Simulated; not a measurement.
Starting structure for O on the 1x1 (10-10) surface of wurtzite GaN (cut with top plane Ga + N), one in a 2x1 cell, started at the site 'top N'.

Host crystal: wurtzite GaN, with a band gap (PBE, scalar-relativistic without spin-orbit coupling).

```
CELL_PARAMETERS angstrom
      6.43695     0.00000     0.00000
      0.00000     5.24310     0.00000
      0.00000     0.00000    28.50000
ATOMIC_POSITIONS crystal
  Ga 0.25000 0.02811 0.34683
  Ga 0.75000 0.02811 0.34683
  N  0.25000 0.37330 0.33765
  N  0.75000 0.37330 0.33765
  Ga 0.00000 0.49269 0.36591
  Ga 0.50000 0.49269 0.36591
  N  0.00000 0.86834 0.36879
  N  0.50000 0.86834 0.36879
  Ga 0.00000 0.00004 0.43656
  Ga 0.50000 0.00004 0.43656
  N  0.00000 0.37432 0.43473
  N  0.50000 0.37432 0.43473
  Ga 0.25000 0.49484 0.46645
  Ga 0.75000 0.49484 0.46645
  N  0.25000 0.87236 0.46737
  N  0.75000 0.87236 0.46737
  Ga 0.25000 0.99484 0.53355
  Ga 0.75000 0.99484 0.53355
  N  0.25000 0.37236 0.53263
  N  0.75000 0.37236 0.53263
  Ga 0.00000 0.50004 0.56344
  Ga 0.50000 0.50004 0.56344
  N  0.00000 0.87432 0.56527
  N  0.50000 0.87432 0.56527
  Ga 0.00000 0.99269 0.63409
  Ga 0.50000 0.99269 0.63409
  N  0.00000 0.36834 0.63121
  N  0.50000 0.36834 0.63121
  Ga 0.25000 0.52811 0.65317
  Ga 0.75000 0.52811 0.65317
  N  0.25000 0.87330 0.66235
  N  0.75000 0.87330 0.66235
  O  0.25000 0.87330 0.71147
```

The numbers are results of PBE (plane waves to 420 eV, PAW), not measurements.

Set-up: 33 atoms, 9.3 Å thick at the start under the adsorbate (thin: gaps and levels are the slab's own); mesh 3x4x1; 0.01 eV smearing; dipole correction on; 16 atoms held, the rest relaxed; held to the start's symmetry, so lower structures may exist; spin-polarised, no spin-orbit, no U, no dispersion correction. Held atoms (counted from 1): 1, 2, 3, 4, 5, 6, 7, 8, 9, 10, 11, 12, 13, 14, 15, 16.

**Question.** Which atoms move most when this structure relaxes, how far, and what energy is gained?

**Answer.** the energy falls by 1.32 eV; the adsorbate paired with a surface N atom. The run ends with a moment of 0.0 μB a cell. At the end it is bonded to Ga + N. In PBE it is, or lies within 0.03 eV of, the lowest of the starts that converged. Moves over a fifth of the largest (Å, atoms counted from 1):

| atom | Δx | Δy | Δz |
|---|---|---|---|
| O33 | 0.00 | -0.72 | -0.20 |
| Ga29 | 0.00 | -0.22 | 0.15 |
| N31 | 0.00 | -0.03 | -0.16 |

Path of the relaxation:

| step | E − E_final (eV) |
|---|---|
| 1 | 1.324 |
| 2 | 1.037 |
| 3 | 0.643 |
| 4 | 0.269 |
| 5 | 0.045 |
| 7 | 0.001 |
| 8 | 0.000 |
| 9 | 0.000 |
